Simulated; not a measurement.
A self-consistent single point of MnN (F-43m, 2 atoms in the cell) with the unnamed code.

Method of the run: PBEsol+U, PAW files made with PBE (plane waves; the unnamed code).

```
CELL_PARAMETERS angstrom
      0.00000     2.11547     2.11547
      2.11547     0.00000     2.11547
      2.11547     2.11547     0.00000
ATOMIC_POSITIONS crystal
  Mn 0.00000 0.00000 0.00000
  N  0.25000 0.25000 0.25000
```

Reference input (self-consistent single point, DFT, PBEsol, plane waves, PAW files made with PBE): basis.ecutwfc = 30.9 Ry; kpoints.mp_grid.grid = 9 9 9; hamiltonian.xc = pbesol; hamiltonian.pseudopotentials = {kind: paw} (the program's default PAW files); scf.occupations.method = fermi_dirac; scf.occupations.width = 0.0073 Ry. This run's input differs from it in these lines:

Unnamed-code input:
```diff
@@ -16,2 +16,6 @@
   pseudopotentials: { paw: { folder: ./paw }, kind: paw }
+  hubbard:
+    sites:
+      - { species: Mn, l: d, u_eff: 3.0 }
+    projectors: ortho-atomic
 scf:
```

The program printed (abridged):

```
SCF iter   1: F=—  HF=-4244.632556 eV  |F-HF|=—  |Δ(HF+E_count)|=         —  Δρ=9.19e-2  dr2=1.23e0  ethr=3.10e-3  ⟨swp⟩=4.2  Hψ=2250  notcnv=0
all-band conjugate gradients solve this SCF's bands
preconditioner: auto → none
SCF iter   2: F=—  HF=-4244.728191 eV  |F-HF|=—  |Δ(HF+E_count)|=   9.56e-2  Δρ=4.93e-2  dr2=2.96e-1  ethr=3.10e-3  ⟨swp⟩=2.1  Hψ=1006  notcnv=0
   [... lines left out ...]
SCF iter   7: F=—  HF=-4244.773913 eV  |F-HF|=—  |Δ(HF+E_count)|=   1.26e-4  Δρ=1.33e-3  dr2=2.73e-4  ethr=9.57e-6  ⟨swp⟩=1.0  Hψ=522  notcnv=0
SCF iter   8: F=—  HF=-4244.773881 eV  |F-HF|=—  |Δ(HF+E_count)|=   3.20e-5  Δρ=1.38e-4  dr2=3.16e-6  ethr=1.37e-6  ⟨swp⟩=1.8  Hψ=530  notcnv=0
SCF iter   9: F=—  HF=-4244.773886 eV  |F-HF|=—  |Δ(HF+E_count)|=   4.63e-6  Δρ=8.77e-6  dr2=1.36e-8  ethr=5.00e-10  ⟨swp⟩=3.9  Hψ=2039  notcnv=0
SCF iter  10: F=-4244.773886 eV  HF=-4244.773886 eV  |F-HF|=6.79e-10  |Δ(HF+E_count)|=  2.93e-10  Δρ=3.25e-6  dr2=7.63e-10  ethr=6.82e-11  ⟨swp⟩=2.0  Hψ=1473  notcnv=0
SCF 1 converged in 10 iterations: F = -4244.773886 eV  dr2 = 7.63e-10
Free energy (F): -4244.773886 eV
Internal energy: -4244.754189 eV  (E = F + TS)
E sigma→0 (E₀):  -4244.764037 eV
Entropy (-TS):   -0.019697 eV (-9.849 meV/atom)
Fermi energy:    14.701030 eV
--- Forces (eV/Å), atoms counted from 1 ---
  atom   1  Mn     0.00000000    -0.00000000     0.00000000
  atom   2  N     -0.00000000     0.00000000    -0.00000000
--- Stress (GPa, compression-positive) ---
       -2.591115       0.000000      -0.000000
       -0.000000      -2.591115      -0.000000
        0.000000      -0.000000      -2.591115
  P = ⅓ Tr σ = -2.5911 GPa (-25.911 kbar)
  The stress holds the Pulay correction. Without it, at fixed plane waves, as pw.x and ABINIT print it: P = -3.1752 GPa
Occupation matrices written to occupation_matrices
```

The run converged in 10 iterations. Against the reference run the pressure goes from -5.13 to -2.59 GPa.

The starting cell comes from a database of computed structures, without a prior relaxation at this level. It is a zinc-blende cell, not the known phase of MnN, which is a tetragonally distorted rock salt and antiferromagnetic. Spin polarisation is off in both runs, so the pressures are those of a non-magnetic state. Magnetic states, which a U on Mn favours, weren't tried. The U value is a test value, and with U on an open shell several self-consistent states can exist. The unnamed code's pressure includes its estimate of the finite-basis (Pulay) stress. Without the estimate this run gives -3.18 GPa.
